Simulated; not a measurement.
**The (001) surface of tetragonal MoSi2 in its 1x1 cell (cut with top plane Si, bottom plane Si), outermost plane spacing 1.30 Å in the ideal cut**

Computed with PBE (plane waves to 420 eV, PAW).

Set-up: 27 atoms, Mo9Si18, 34.1 Å thick at the start; mesh 12x12x1; 0.1 eV smearing; dipole correction on; all atoms relaxed; start symmetry kept, larger cells not searched; no spin, no spin-orbit, no U.

The surface energy (mean of both faces) is 2.32 J/m^2 and the surface energy before relaxation is 2.37 J/m². The work function of the top face comes out as 4.46 eV. The energy released by relaxation is 0.055 eV. The cost is about 7 core-minutes (a rough figure).
